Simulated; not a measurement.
**One base run on LaAlO₃ (R-3c, 10 atoms in the cell) and variants with one or two settings moved**

```yaml
crystal:
  lattice:
    - [2.64707, 1.52829, 4.30828]
    - [-2.64707, 1.52829, 4.30828]
    - [0.00000, -3.05658, 4.30828]
  atoms:
    - { symbol: La, position: [0.25000, 0.25000, 0.25000] }
    - { symbol: La, position: [0.75000, 0.75000, 0.75000] }
    - { symbol: Al, position: [0.00000, 0.00000, 0.00000] }
    - { symbol: Al, position: [0.50000, 0.50000, 0.50000] }
    - { symbol: O, position: [0.78173, 0.25000, 0.71827] }
    - { symbol: O, position: [0.21827, 0.75000, 0.28173] }
    - { symbol: O, position: [0.71827, 0.78173, 0.25000] }
    - { symbol: O, position: [0.28173, 0.21827, 0.75000] }
    - { symbol: O, position: [0.25000, 0.71827, 0.78173] }
    - { symbol: O, position: [0.75000, 0.28173, 0.21827] }
```

Base run A: HSE06, PAW files made with PBE, self-consistent single point.

Its settings: basis.ecutwfc = 30.9 Ry; kpoints.mp_grid.grid = 4 4 4; hamiltonian.xc = hse06; hamiltonian.pseudopotentials = {kind: paw} (the program's default PAW files); scf.occupations.method = fermi_dirac; scf.occupations.width = 0.0037 Ry.

The starting cell comes from a database of computed structures (which also holds hypothetical and non-ambient phases and stackings), without a prior relaxation at this level. Its lattice was rescaled by a random factor within 2.5 % of one. In the base run, with a pressure of about 8 GPa the cell is away from its equilibrium volume at this level. The program's pressure includes its estimate of the finite-basis (Pulay) stress.

ΔF is the free energy per atom less that of run A. A dash stands where there is no value to compare (another energy zero or no entropy term, no result, no spin, no clean gap, or a mesh too coarse for one). Absolute energies have different zeros for different potentials, functionals, Hubbard and dispersion terms and are not compared across them.

Runs D sample the zone with one or two k-points, far too few for so small a cell.

Run A gave: pressure (GPa) 7.73; largest force (eV/Å) 0.031; gap on the mesh (eV) 5.472; k-points 13.

Runs:
- B: hamiltonian.xc: hse06 → pbe [PBE]
- C: hamiltonian.xc: hse06 → pbe0 [PBE0]
- D: kpoints.mp_grid.grid: 4 4 4 → 2 2 2; kpoints.mp_grid.shift: default → 0.5 0.5 0.5
- E: scf.convergence.dr2_threshold: default (1e-07 eV) → 1e-10 eV
- F: scf.mixing.algorithm: default (the program chose MSR1) → anderson; scf.mixing.beta: default → 0.1

**Question.** What does run D change against A?

**Answer.** The free energy goes down by 1.9 meV/atom, the pressure stays near 7.69 GPa while the zz stress (positive for compression) goes from 7.50 to 5.27 GPa, the largest force goes from 0.031 to 0.023 eV/Å and the gap on the mesh goes from 5.472 to 6.398 eV.

**Question.** What does run C change against A?

**Answer.** The pressure goes from 7.73 to 7.90 GPa, the largest force goes from 0.031 to 0.037 eV/Å and the gap on the mesh goes from 5.472 to 6.224 eV.

| run | ΔF (meV/atom) | pressure (GPa) | largest force (eV/Å) | gap on the mesh (eV) | k-points |
|---|---|---|---|---|---|
| A | 0.00 | 7.73 | 0.031 | 5.472 | 13 |
| B | – | 13.60 | 0.028 | 4.010 | 13 |
| C | – | 7.90 | 0.037 | 6.224 | 13 |
| D | -1.90 | 7.69 | 0.023 | 6.398 | 2 |
| E | 0.00 | 7.73 | 0.031 | 5.472 | 13 |
| F | 0.00 | 7.73 | 0.031 | 5.472 | 13 |

Keys are those of the program.
